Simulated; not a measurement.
Pressure series in MoSi2

Take MoSi₂ (space group I4/mmm, No. 139; a = 3.202 Å, c = 7.819 Å) as the base.

Cell and atoms are relaxed at each pressure.

Calculations: r2SCAN, without spin-orbit coupling.

Notes on the quantities. enthalpy: H = E + PV relative to the base's energy.

```json
[
 {"variant": "base", "volume per atom": "13.36 Å³", "enthalpy": "–"},
 {"variant": "pressure −2 GPa", "volume per atom": "13.48 Å³", "enthalpy": "-0.17 eV/atom"},
 {"variant": "pressure −1 GPa", "volume per atom": "13.42 Å³", "enthalpy": "-0.08 eV/atom"},
 {"variant": "pressure 0.3 GPa", "volume per atom": "13.34 Å³", "enthalpy": "+0.02 eV/atom"},
 {"variant": "pressure 0.7 GPa", "volume per atom": "?", "enthalpy": "+0.06 eV/atom"},
 {"variant": "pressure 1.5 GPa", "volume per atom": "13.27 Å³", "enthalpy": "+0.12 eV/atom"},
 {"variant": "pressure 3 GPa", "volume per atom": "?", "enthalpy": "+0.25 eV/atom"},
 {"variant": "pressure 5 GPa", "volume per atom": "13.07 Å³", "enthalpy": "+0.41 eV/atom"},
 {"variant": "pressure 7.5 GPa", "volume per atom": "12.94 Å³", "enthalpy": "+0.62 eV/atom"},
 {"variant": "pressure 10 GPa", "volume per atom": "12.81 Å³", "enthalpy": "+0.82 eV/atom"}
]
```

### Question
Some entries are withheld; estimate them.

### Answer

- pressure 0.7 GPa, volume per atom: 13.32 Å³
- pressure 3 GPa, volume per atom: 13.18 Å³

MoSi₂ has no gap here, and all final runs use a 14 × 14 × 14 k-mesh. Load acts through the strain it causes; cell and atoms are relaxed under it. Stability against distortions was not tested. No other phases were tried under pressure. All final runs are without spin polarisation.
